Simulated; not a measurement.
A structure of (AlN)10/(GaN)5 zinc blende (111) superlattice on AlN (AlN and GaN held in this type, which need not be the stable form) off equilibrium:

```
CELL_PARAMETERS angstrom
      3.11346     0.00000     0.00000
     -1.55673     2.69633     0.00000
      0.00000     0.00000    38.86855
ATOMIC_POSITIONS crystal
  Al 0.00000 0.00000 0.00000
  N  0.00000 0.00000 0.04905
  Al 0.33333 0.66667 0.06540
  N  0.33333 0.66667 0.11446
  Al 0.66667 0.33333 0.13081
  N  0.66667 0.33333 0.17986
  Al 0.00000 0.00000 0.19621
  N  0.00000 0.00000 0.24526
  Al 0.33333 0.66667 0.26161
  N  0.33333 0.66667 0.31067
  Al 0.66667 0.33333 0.32702
  N  0.66667 0.33333 0.37607
  Al 0.00000 0.00000 0.39242
  N  0.00000 0.00000 0.44147
  Al 0.33333 0.66667 0.45782
  N  0.33333 0.66667 0.50687
  Al 0.66667 0.33333 0.52323
  N  0.66667 0.33333 0.57228
  Al 0.00000 0.00000 0.58863
  N  0.00000 0.00000 0.63768
  Ga 0.33333 0.66667 0.65498
  N  0.33333 0.66667 0.70687
  Ga 0.66667 0.33333 0.72417
  N  0.66667 0.33333 0.77607
  Ga 0.00000 0.00000 0.79337
  N  0.00000 0.00000 0.84526
  Ga 0.33333 0.66667 0.86256
  N  0.33333 0.66667 0.91446
  Ga 0.66667 0.33333 0.93175
  N  0.66667 0.33333 0.98365
```

Method: PBE (plane waves to 420 eV, PAW). No spin–orbit coupling. Its k-point mesh 9×9×1, Fermi–Dirac width 0.01 eV.

**Question.** What forces act on the atoms (eV/Å, in the order given), and what is the pressure?

**Answer.** 
| atom | Fx | Fy | Fz |
|---|---|---|---|
| Al1 | 0.000 | 0.000 | -0.420 |
| N2 | 0.000 | 0.000 | 0.127 |
| Al3 | 0.000 | 0.000 | -0.121 |
| N4 | 0.000 | 0.000 | 0.112 |
| Al5 | 0.000 | 0.000 | -0.111 |
| N6 | 0.000 | 0.000 | 0.111 |
| Al7 | 0.000 | 0.000 | -0.111 |
| N8 | 0.000 | 0.000 | 0.111 |
| Al9 | 0.000 | 0.000 | -0.111 |
| N10 | 0.000 | 0.000 | 0.111 |
| Al11 | 0.000 | 0.000 | -0.111 |
| N12 | 0.000 | 0.000 | 0.111 |
| Al13 | 0.000 | 0.000 | -0.111 |
| N14 | 0.000 | 0.000 | 0.111 |
| Al15 | 0.000 | 0.000 | -0.111 |
| N16 | 0.000 | 0.000 | 0.111 |
| Al17 | 0.000 | 0.000 | -0.109 |
| N18 | 0.000 | 0.000 | 0.165 |
| Al19 | 0.000 | 0.000 | -0.074 |
| N20 | 0.000 | 0.000 | -0.457 |
| Ga21 | 0.000 | 0.000 | 0.956 |
| N22 | 0.000 | 0.000 | -0.725 |
| Ga23 | 0.000 | 0.000 | 0.704 |
| N24 | 0.000 | 0.000 | -0.706 |
| Ga25 | 0.000 | 0.000 | 0.705 |
| N26 | 0.000 | 0.000 | -0.703 |
| Ga27 | 0.000 | 0.000 | 0.706 |
| N28 | 0.000 | 0.000 | -0.749 |
| Ga29 | 0.000 | 0.000 | 0.674 |
| N30 | 0.000 | 0.000 | -0.084 |

Pressure: 2.97 GPa.
